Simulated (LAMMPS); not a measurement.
MD from the crystal across the composition of CeO2 (fluorite) with a share x of Ce sites Yb; all at 1000 K and zero pressure. One O is left out for every two Yb, to keep the cell neutral. The volume per atom therefore rises with x though the lattice shrinks: the edge of the box, with the same number of cation sites throughout, falls from 21.98 Å at x = 0.08 to 21.79 Å at x = 0.3. Enthalpies are counted from separated ions, and as the number of O per cation changes with x, their rise per atom is no measure of stability.

Model: classical MD, Buckingham potential of Lewis and Catlow, J. Phys. C 18, 1149 (1985), first set, used with rigid ions (no shells), PPPM sums, short-range terms cut at 10 Å, modified for these runs by an r^-4 repulsive force inside the short-range force's maximum, run in LAMMPS.

```json
[
 {"x": "0.08", "volume": "14.001 ± 0.003 Å³/atom", "state": "crystal in place, with slow hops of O within 100 ps", "enthalpy": "-33.4858 ± 0.0008 eV/atom", "T (K)": "1000"},
 {"x": "0.16", "volume": "14.070 ± 0.002 Å³/atom", "state": "crystal in place, with slow hops of O within 100 ps", "enthalpy": "-33.0243 ± 0.0005 eV/atom", "T (K)": "1000"},
 {"x": "0.3", "volume": "14.172 ± 0.004 Å³/atom", "state": "crystal in place, with slow hops of O within 100 ps", "enthalpy": "-32.1650 ± 0.0006 eV/atom", "T (K)": "1000"}
]
```

Caution: the potential ionic pair potential lewis1985a is fitted to static crystal properties with a polarisable anion, which is rigid here.

Caution: the random arrangement on this lattice is imposed, and need not be a phase that exists in equilibrium.

States go by the mean squared displacement: a species diffuses where it passes 1.5 Å², still rises and gives D over 1e-6 cm²/s; a crystal has left its structure where atoms lie 0.35 Å off their sites on average or a cubic box changes its shape by 3 %, or the axial ratios of another lie 8 % off the starting cell's, which the potential's own relaxation can also do.

The ± values are statistical; the model's systematic error is not in them.
